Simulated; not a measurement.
The reference is Eu in the bcc (W type) structure (space group Im-3m, No. 229; a = 4.2330 Å; ferromagnetic).

Method: PBEsol, no SOC, earlier PAW set.

One change was made to it. Results:

The density decreases by 2.735 g/cm³, from 6.65 g/cm³ to 3.92 g/cm³; the shortest interatomic distance increases by 0.562 Å (3.666 Å → 4.228 Å).

**Question.** Which of these changes matches the shifts?
(A) Eu → Y
(B) Eu → Ba
(C) Eu → Zn

**Answer.** B, Eu → Ba. For comparison, the density in the other runs: Eu → Zn gives 7.60 g/cm³; Eu → Y gives 4.71 g/cm³.

Other magnetic orders, which the real material may have, were not ruled out. The state of the 4f shell was not checked for lower solutions. Stability against distortions was not tested. Y takes the bcc structure only at high temperature; at room temperature it is hcp. For Zn in this form, whether it has been made was not checked. Spin-polarised in the final run: base; the other runs are not. Y has a high density of states at the Fermi level and may be magnetic at this level. This is not the structure that Zn has at room temperature and ambient pressure.
